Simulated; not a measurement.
Band offsets of SrHfO3 less SrZrO3 at a (001) junction, both in the cubic perovskite type (SrZrO3 and SrHfO3 held in this type, which need not be the stable form; untilted and non-polar, as the cell's symmetry holds it, where a distortion can lie lower) on the lattice of SrZrO3, plain interfaces, from a 4/4 superlattice relaxed at PBE. Every level ran on that geometry; hybrids on coarser meshes.

Values marked by level come from PBE (plane waves to 420 eV, PAW); HSE06 (plane waves to 420 eV, PAW). Geometries and values that name no level are of the first. No spin–orbit coupling; PBE gaps are too small against experiment. Its k-point mesh 6×6×1, Fermi–Dirac width 0.01 eV. HSE06 ran on meshes of its own (5×5×5, 4×4×1); its edges and gaps are taken over the mesh and over extra points off it, mostly where PBE has its edges.

```csv
level,valence offset (eV),conduction offset (eV),alignment
PBE,-0.01,–,–
"HSE06 edges, PBE line-up",[?],[?],–
HSE06,[?],[?],–
```

Task: Some entries are withheld; supply them.

Result: 
- HSE06 edges, PBE line-up, valence offset (eV): -0.03
- HSE06 edges, PBE line-up, conduction offset (eV): +0.41
- HSE06, valence offset (eV): -0.01
- HSE06, conduction offset (eV): +0.43

Against the last row, PBE's valence offset differs by 0.00 eV (PBE less that row).
